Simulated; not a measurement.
**How the bulk modulus of Hf (model structure, from the fcc type, Fm-3m, No. 225) moves with the method**

No measured value is used here.

```csv
level (code),value (GPa),cell (Å³/atom)
LDA,116,20.74
PBEsol,108,21.57
r²SCAN,102,22.45
```

Density-functional levels without +SOC have no spin–orbit coupling. LDA, PBEsol, r²SCAN: the bulk modulus is −V dP/dV from two relaxed cells at ±2 % in volume. Each level is taken at its own relaxed cell. Cutoffs differ between the levels. The program's density-functional and Hartree–Fock values are scalar-relativistic unless marked +SOC, with PAW data made under PBE.

A model structure was made by putting elements into a prototype or built by hand; it is no filed structure, need not be a known phase, and can be a saddle point held by its symmetry.

The program is a quantum-chemistry and plane-wave code.
